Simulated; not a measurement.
Band offset of NaI/KCl (001) on NaI by the potential line-up, from a (001) superlattice of 6 layers of NaI and 6 of KCl (both in the rock salt type), in-plane lattice that of NaI; the cell holds Na6I6K6Cl6. Offsets are the edge of KCl less that of NaI.

Values marked by level come from PBE (plane waves to 420 eV, PAW); HSE06 (plane waves to 420 eV, PAW). Geometries and values that name no level are of the first. Scalar-relativistic, without spin–orbit coupling; PBE gaps are too small against experiment; with elements this heavy it can move edges by tenths of an eV. Its k-point mesh 5×5×1, Fermi–Dirac width 0.01 eV. HSE06 ran on meshes of its own (4×4×3); its edges and gaps are taken over the mesh and over extra points off it, mostly where PBE has its edges.

```json
[
 {"quantity (eV)": "valence edge over the bulk's mean potential (HSE06)", "NaI": "-2.042", "KCl": "-2.835"},
 {"quantity (eV)": "conduction edge over the same (HSE06)", "NaI": "2.557", "KCl": "3.374"}
]
```

In the superlattice the mean electrostatic potential energy in KCl lies -1.061 eV against that in NaI (PBE).

Task: Work out the offsets and the type of alignment.

Result: Valence: -2.835 − (-2.042) + (-1.061) = -1.85 eV. Conduction: 3.374 − (2.557) + (-1.061) = -0.24 eV. The junction is type II (staggered).
